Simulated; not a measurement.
Starting structure for the (100) surface of silicon, 2x1 dimers with CH3 on every atom (bottom of the slab: monofluoride dimers).

```yaml
crystal:
  lattice:
    - [7.73575, 0.00000, 0.00000]
    - [0.00000, 3.86787, 0.00000]
    - [0.00000, 0.00000, 29.50000]
  atoms:
    - { symbol: Si, position: [0.34358, 0.00000, 0.33099] }
    - { symbol: Si, position: [0.65642, 0.00000, 0.33099] }
    - { symbol: Si, position: [0.25000, 0.50000, 0.37734] }
    - { symbol: Si, position: [0.75000, 0.50000, 0.37734] }
    - { symbol: Si, position: [0.00000, 0.50000, 0.42370] }
    - { symbol: Si, position: [0.50000, 0.50000, 0.42370] }
    - { symbol: Si, position: [0.00000, 0.00000, 0.47005] }
    - { symbol: Si, position: [0.50000, 0.00000, 0.47005] }
    - { symbol: Si, position: [0.25000, 0.00000, 0.51641] }
    - { symbol: Si, position: [0.75000, 0.00000, 0.51641] }
    - { symbol: Si, position: [0.25000, 0.50000, 0.56277] }
    - { symbol: Si, position: [0.75000, 0.50000, 0.56277] }
    - { symbol: Si, position: [0.00000, 0.50000, 0.60912] }
    - { symbol: Si, position: [0.50000, 0.50000, 0.60912] }
    - { symbol: Si, position: [0.10077, 0.00000, 0.65039] }
    - { symbol: Si, position: [0.39923, 0.00000, 0.65039] }
    - { symbol: F, position: [0.27184, 0.00000, 0.27723] }
    - { symbol: F, position: [0.72816, 0.00000, 0.27723] }
    - { symbol: C, position: [0.02091, 0.00000, 0.71022] }
    - { symbol: H, position: [0.15406, 0.00000, 0.72277] }
    - { symbol: H, position: [0.95434, 0.23062, 0.72277] }
    - { symbol: H, position: [0.95434, 0.76938, 0.72277] }
    - { symbol: C, position: [0.47909, 0.00000, 0.71022] }
    - { symbol: H, position: [0.61223, 0.00000, 0.72277] }
    - { symbol: H, position: [0.41251, 0.23062, 0.72277] }
    - { symbol: H, position: [0.41251, 0.76938, 0.72277] }
```

Level of theory: PBE (plane waves to 420 eV, PAW).

Model: 26-atom slab, 13.1 Å thick at the start with caps and adatoms (thin: gaps and levels are the slab's own), 4x7x1 mesh, Fermi-Dirac 0.025 eV, dipole correction, 4 atoms held, the rest relaxed; held to the start's symmetry, so lower structures may exist; no spin, no spin-orbit, no U. Held atoms (counted from 1): 3, 4, 5, 6.

Problem. Which atoms move most when this structure relaxes, how far, and what energy is gained?

Solution. The energy falls by 1.15 eV. The methyl hydrogens move most: H20 rises and H24 sinks, so that these two, level at the start, end 0.7 Å apart in height. The silicon atoms of the top dimer move too little to be listed. It is one candidate, not shown to be the stable structure of the face. Moves over a fifth of the largest (Å, atoms counted from 1):

| atom | Δx | Δy | Δz |
|---|---|---|---|
| H20 | -0.27 | 0.00 | 0.42 |
| H24 | 0.15 | 0.00 | -0.31 |
| H25 | 0.25 | -0.01 | 0.21 |
| H26 | 0.25 | 0.01 | 0.21 |
| F17 | 0.03 | 0.00 | 0.23 |
| F18 | -0.03 | 0.00 | 0.23 |
| Si1 | -0.02 | 0.00 | 0.19 |
| H21 | -0.17 | -0.01 | -0.08 |
| H22 | -0.17 | 0.01 | -0.08 |
| Si2 | 0.03 | 0.00 | 0.18 |
| Si11 | -0.01 | 0.00 | -0.13 |
| Si12 | 0.00 | 0.00 | 0.13 |
| Si14 | -0.12 | 0.00 | -0.01 |
| Si13 | 0.11 | 0.00 | 0.01 |
| C19 | -0.08 | 0.00 | 0.08 |

Path of the relaxation:

| step | E − E_final (eV) | largest force component (eV/Å) |
|---|---|---|
| 1 | 1.148 | 2.140 |
| 2 | 0.215 | 1.074 |
| 3 | 0.048 | 0.398 |
| 4 | 0.012 | 0.115 |
| 5 | 0.001 | 0.083 |
| 6 | 0.000 | 0.024 |
| 7 | 0.000 | 0.015 |
